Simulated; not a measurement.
Band-edge transport in semiconductors and insulators: WS2 (R3m) under several functionals (unnamed code with spin-orbit coupling). The PBE cell:

```cif
data_S6W3
_chemical_formula_sum 'W3 S6'
_space_group_name_H-M_alt 'R3m :H'
_space_group_IT_number 160
_space_group_name_Hall 'R 3 -2"'
_cell_length_a 3.15745
_cell_length_b 3.15745
_cell_length_c 18.12372
_cell_angle_alpha 90.000
_cell_angle_beta 90.000
_cell_angle_gamma 120.000
loop_
_atom_site_label
_atom_site_type_symbol
_atom_site_symmetry_multiplicity
_atom_site_Wyckoff_symbol
_atom_site_fract_x
_atom_site_fract_y
_atom_site_fract_z
_atom_site_occupancy
W1 W 3 a 0.00000 0.00000 0.99934 1
S1 S 3 a 0.00000 0.00000 0.57921 1
S2 S 3 a 0.00000 0.00000 0.75275 1
```
(The calculation used a cell of 3 atoms; values per cell refer to that cell.)

| Functional | cell relaxed with | volume (Å³/atom) | band gap | electron conductivity mass | hole conductivity mass | Seebeck coefficient, n-type 1e19 cm⁻³ |
|---|---|---|---|---|---|---|
| PBE | PBE+d3bj | 17.39 | 0.78 eV | 0.53 mₑ | 0.64 mₑ | -307 μV/K |
| PBEsol | PBEsol+d3bj | 16.41 | 0.55 eV | 0.47 mₑ | 0.55 mₑ | -292 μV/K |

For the band gap, PBE gives 0.78 eV and PBEsol 0.55 eV: PBE lies 42 % above.

Masses are for dilute carriers at 300 K, harmonic means over directions unless an axis is named. Seebeck coefficients are for the stated density at 300 K, with one relaxation time for all states and whether or not that doping can be reached.

WS2 (R3m) is not the form stable at room temperature and pressure; it is a metastable, high-pressure, high- or low-temperature or hypothetical form. PBEsol with a dispersion correction tends to overbind, so the cell can be several per cent short, in bad cases over ten, which usually narrows a gap: WS2 (R3m).
